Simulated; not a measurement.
Start of a relaxation of zinc-blende ZnSe (0 0 1) on cubic SrTiO3 (0 0 1) (film strained to the substrate, started from cuts of the bulks and a machine-learned relaxation; slabs Sr4O10Ti3 and Se4Zn4, which can lie off the formulas), prepared with a machine-learned potential:

```xyz
25
Lattice="3.9368 0.0000 0.0198 0.0000 3.9368 -0.0369 -0.5203 0.7308 27.3634" Properties=species:S:1:pos:R:3 pbc="T T T"
Sr     0.1285     3.7564     1.2987
O      2.0698     1.7814     0.9071
Sr     0.0760     3.8254     5.2578
Ti     2.0766     1.8141     3.1662
O      0.1095     1.8045     2.9841
O      2.0857     3.7743     2.9713
O      2.0639     1.8287     4.9880
Sr     0.0554     3.8674     9.3543
Ti     2.0312     1.8789     7.2661
O      0.0757     1.8642     7.0241
O      2.0425     3.8291     7.0164
O      2.0313     1.8782     9.0770
Sr     0.0394     3.9670    13.4139
Ti     2.0192     1.9237    11.3726
O      0.0523     1.8930    11.1231
O      2.0192     3.8633    11.1211
O      2.0162     1.8898    13.1567
Se     2.0625     4.0566    18.9709
Se     0.0801     2.0455    15.9027
Se     1.9854     4.3478    25.0502
Se     0.0750     2.1786    21.9920
Zn     2.0605     2.1014    20.3833
Zn     0.1014     4.0262    17.3421
Zn     1.5844     2.4214    26.3820
Zn     0.0622     4.1722    23.3381
```

Computed with PBE (plane waves to 420 eV, PAW). Scalar-relativistic, without spin–orbit coupling; the runs are not spin-polarised. Its k-point mesh 6×6×1, Fermi–Dirac width 0.05 eV.

Held fixed: cell quantities a, b, gamma; free forces relaxed under 0.04 eV/Å.

Problem. What does it relax into, and how much energy is released?

Solution. The energy falls by 0.144 eV, and the end has space group P1.

```xyz
25
Lattice="3.9368 0.0000 0.0159 0.0001 3.9366 -0.0554 -0.5475 0.6029 27.4136" Properties=species:S:1:pos:R:3 pbc="T T T"
Sr     0.1178     3.6583     1.2919
O      2.0252     1.6803     0.7715
Sr     0.0819     3.7157     5.3114
Ti     2.0621     1.7162     3.2114
O      0.0952     1.7133     2.9469
O      2.0695     3.6819     2.9379
O      2.0537     1.7426     4.9981
Sr     0.0669     3.7828     9.3822
Ti     2.0433     1.7782     7.3070
O      0.0761     1.7718     7.0484
O      2.0444     3.7408     7.0300
O      2.0354     1.8016     9.0984
Sr     0.0526     3.9701    13.4497
Ti     2.0285     1.8699    11.4102
O      0.0587     1.8202    11.1559
O      2.0265     3.7970    11.1467
O      2.0187     1.8363    13.1898
Se     1.9871     4.1230    18.9774
Se     0.0465     2.1095    16.0180
Se     1.9823     4.2071    24.9567
Se     0.0076     2.1964    21.9717
Zn     1.9785     2.1744    20.3890
Zn     0.0203     4.0963    17.3836
Zn     1.7047     2.2568    26.3547
Zn     0.0322     4.1840    23.3266
```
